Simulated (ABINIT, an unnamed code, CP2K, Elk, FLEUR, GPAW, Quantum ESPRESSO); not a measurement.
GaCuSeS (I2_12_12_1, 8 atoms in the cell) computed with different codes at matched settings

Self-consistent single point, at a second geometry (lattice scaled by 0.98). First geometry:

```xyz
8
Lattice="-2.7355 2.7391 5.4339 2.7355 -2.7391 5.4339 2.7355 2.7391 -5.4339" Properties=species:S:1:pos:R:3 pbc="T T T"
Ga     2.7355    -1.3695     4.1338
Ga     2.7355     1.3695     1.3001
Cu     0.0000     1.3695     4.1971
Cu     0.0000     4.1086     1.2368
Se     1.3240     0.0000     2.7169
Se    -1.3240     2.7391     2.7169
S      1.3678     2.7359     0.0000
S      4.1033     0.0032     0.0000
```

Shared settings, as the unnamed code writes them: kpoints.mp_grid.grid = 3 3 3; scf.occupations.method = fermi_dirac; scf.occupations.width = 0.02 eV. Potentials and cutoffs stand in the table.

```json
[
 {"code": "unnamed code", "model": "PBEsol, PAW files made with PBE", "ΔF from the first geometry (meV/atom)": "2.5", "pressure (GPa)": "2.89", "largest force (eV/Å)": "0.213", "gap on the mesh (eV)": "0.650", "cutoff": "420 eV"},
 {"code": "Elk", "model": "PBEsol, all-electron FP-LAPW, Elk's shipped species files, APW+lo basis with extra local orbitals", "ΔF from the first geometry (meV/atom)": "3.6", "pressure (GPa)": "–", "largest force (eV/Å)": "–", "gap on the mesh (eV)": "0.645", "cutoff": "rgkmax 7.5"},
 {"code": "FLEUR", "model": "PBEsol, all-electron FLAPW (FLEUR), scalar-relativistic valence", "ΔF from the first geometry (meV/atom)": "4.1", "pressure (GPa)": "–", "largest force (eV/Å)": "–", "gap on the mesh (eV)": "0.645", "cutoff": "Kmax 4.6 1/bohr"},
 {"code": "CP2K", "model": "PBEsol, GPW, DZVP-MOLOPT-SR-GTH basis, GTH-PBE potentials (GTH_POTENTIALS)", "ΔF from the first geometry (meV/atom)": "13.3", "pressure (GPa)": "4.54", "largest force (eV/Å)": "0.242", "gap on the mesh (eV)": "0.593", "cutoff": "grid 600 Ry"},
 {"code": "GPAW", "model": "PBEsol, GPAW PAW datasets PBEsol (made by gpaw-setup)", "ΔF from the first geometry (meV/atom)": "12.1", "pressure (GPa)": "4.27", "largest force (eV/Å)": "0.313", "gap on the mesh (eV)": "0.682", "cutoff": "800 eV"},
 {"code": "ABINIT", "model": "PBEsol, PAW (JTH v2.0 PBE PAW, files made for PBE)", "ΔF from the first geometry (meV/atom)": "3.9", "pressure (GPa)": "3.05", "largest force (eV/Å)": "0.204", "gap on the mesh (eV)": "0.649", "cutoff": "60 Ry"},
 {"code": "Quantum ESPRESSO", "model": "PBEsol, PseudoDojo standard norm-conserving (PBESOL) pseudopotentials", "ΔF from the first geometry (meV/atom)": "2.3", "pressure (GPa)": "2.91", "largest force (eV/Å)": "0.235", "gap on the mesh (eV)": "0.629", "cutoff": "95 Ry"}
]
```

Size of the force on each atom (eV/Å): Sizes of forces hide their directions.

```tsv
code	Ga1	Ga2	Cu3	Cu4	Se5	Se6	S7	S8
unnamed code	0.036	0.036	0.118	0.118	0.213	0.213	0.178	0.178
CP2K	0.018	0.018	0.171	0.171	0.242	0.242	0.166	0.166
GPAW	0.115	0.115	0.099	0.099	0.291	0.291	0.313	0.313
ABINIT	0.035	0.035	0.136	0.136	0.204	0.204	0.172	0.172
Quantum ESPRESSO	0.030	0.030	0.113	0.113	0.235	0.235	0.209	0.209
```

A dash marks a value that a program does not give, or that is left out as unsure.

Gaps are read on the mesh.

The spread over the programs that give each value: ΔF from the first geometry within 11.0 meV/atom; pressure within 1.65 GPa; largest force within 0.109 eV/Å; gap on the mesh within 0.089 eV.

CP2K uses small atom-centred bases, whose incompleteness enters pressures, forces and empty levels differently from a plane-wave cutoff. Elk and FLEUR treat all electrons, but the usual bases taken here (sphere radii, linearisation, local orbitals, empty states) were not tested for convergence, so the values are no reference for the others. The unnamed code's pressure is given at a fixed set of plane waves, as the other plane-wave codes print theirs; with its correction for the finite basis it is 2.94 GPa. In the pressure, CP2K (by 1.57) and GPAW (by 1.30) lie more than 1 GPa from the median of the plane-wave programs. In the sizes of the forces, GPAW stands apart most among the plane-wave programs: 0.313 eV/Å on S, against 0.172 to 0.209 eV/Å in the other three.

The starting cell comes from a database of computed structures (which also holds hypothetical and non-ambient phases and stackings), without a prior relaxation at this level. For this run, on top of that: lattice scaled by 0.98.

Left out of this page: SIESTA (unsound by tests on forces, stress, charge or solver warnings).

Keys are those of the unnamed code.
